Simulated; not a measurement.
Start of a relaxation of (CdTe)4/(HgSe)6 zinc blende (110) superlattice on HgSe:

```
CELL_PARAMETERS angstrom
      4.42790     0.00000     0.00000
      0.00000     6.25722     0.00000
      0.00000     0.00000    22.95457
ATOMIC_POSITIONS crystal
  Cd 0.00000 0.00000 0.00000
  Te 0.50000 0.25000 0.00000
  Cd 0.50000 0.50000 0.10533
  Te 0.00000 0.75000 0.10533
  Cd 0.00000 0.00000 0.21065
  Te 0.50000 0.25000 0.21065
  Cd 0.50000 0.50000 0.31598
  Te 0.00000 0.75000 0.31598
  Hg 0.00000 0.00000 0.41687
  Se 0.50000 0.25000 0.41687
  Hg 0.50000 0.50000 0.51332
  Se 0.00000 0.75000 0.51332
  Hg 0.00000 0.00000 0.60976
  Se 0.50000 0.25000 0.60976
  Hg 0.50000 0.50000 0.70621
  Se 0.00000 0.75000 0.70621
  Hg 0.00000 0.00000 0.80266
  Se 0.50000 0.25000 0.80266
  Hg 0.50000 0.50000 0.89911
  Se 0.00000 0.75000 0.89911
```

Method: PBE (plane waves to 420 eV, PAW). Scalar-relativistic, without spin–orbit coupling. Its k-point mesh 7×5×2, Fermi–Dirac width 0.01 eV.

Held fixed: cell quantities a, b, angles; free forces relaxed under 0.02 eV/Å.

What does it relax into, and how much energy is released?

The energy falls by 0.274 eV, and the end has space group Pmn2_1, which the start had and the run cannot lower.

```
CELL_PARAMETERS angstrom
      4.42790     0.00000     0.00000
      0.00000     6.25722     0.00000
      0.00000     0.00000    23.11648
ATOMIC_POSITIONS crystal
  Cd 0.00000 0.97443 0.99546
  Te 0.50000 0.25075 0.99934
  Cd 0.50000 0.47664 0.10591
  Te 0.00000 0.75249 0.10344
  Cd 0.00000 0.97664 0.21007
  Te 0.50000 0.25249 0.21254
  Cd 0.50000 0.47443 0.32052
  Te 0.00000 0.75075 0.31664
  Hg 0.00000 0.00444 0.41887
  Se 0.50000 0.25336 0.41899
  Hg 0.50000 0.51018 0.51375
  Se 0.00000 0.75847 0.51494
  Hg 0.00000 0.00990 0.61078
  Se 0.50000 0.25933 0.60963
  Hg 0.50000 0.50990 0.70520
  Se 0.00000 0.75933 0.70635
  Hg 0.00000 0.01018 0.80223
  Se 0.50000 0.25847 0.80104
  Hg 0.50000 0.50444 0.89711
  Se 0.00000 0.75336 0.89699
```
